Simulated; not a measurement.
**The (100) surface of rock-salt PbTe in its 1x1 cell (cut with top plane Pb + Te, bottom plane Pb + Te)**

These are PBE (plane waves to 420 eV, PAW) values and carry that method's errors.

Slab: 6 atoms, Pb3Te3, 6.6 Å thick at the start (thin: gaps and levels are the slab's own); k 4x4x1, smearing 0.025 eV, dipole-corrected; all atoms relaxed; held to the start's symmetry, so lower structures may exist; no spin, no spin-orbit, no U.

The gap of the slab on its k-mesh is 0.90 eV and the highest filled level below the top vacuum level is 4.62 eV. The energy released by relaxation comes out as 0.078 eV and the cost is very roughly 60 core-seconds.
